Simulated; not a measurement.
Response to strain in WSi2

The parent structure is WSi2 (space group I4/mmm, No. 139; a = 3.2289 Å, c = 7.8697 Å; relaxed with 0.1 eV smearing). Axes: x, y, z lie along a, b, c of the conventional cell.

Strains are applied to the cell and any free atomic positions relax.

The values are results of PBE (PAW; 420 eV plane waves; no SOC), not measurements.

Notes on the quantities. energy relative to the base: free energy F; pressure: mean of the normal stresses, compression positive.

```csv
case,energy relative to the base,pressure
base,0 meV/atom,0.0 GPa
tensor shear ε_xz = +0.86 %,[?],0.1 GPa
tensor shear ε_xz = +0.57 %,+1.1 meV/atom,0.0 GPa
tensor shear ε_xz = +1.14 %,[?],0.1 GPa
tensor shear ε_xz = +0.29 %,+0.3 meV/atom,0.0 GPa
tensor shear ε_xz = +1.43 %,[?],[?]
```

**Question.** Complete the table.

**Answer.** 
- tensor shear ε_xz = +0.86 %, energy relative to the base: +2.5 meV/atom
- tensor shear ε_xz = +1.14 %, energy relative to the base: +4.4 meV/atom
- tensor shear ε_xz = +1.43 %, energy relative to the base: +6.9 meV/atom
- tensor shear ε_xz = +1.43 %, pressure: 0.2 GPa

Stability against distortions was not tested. All final runs are without spin polarisation.
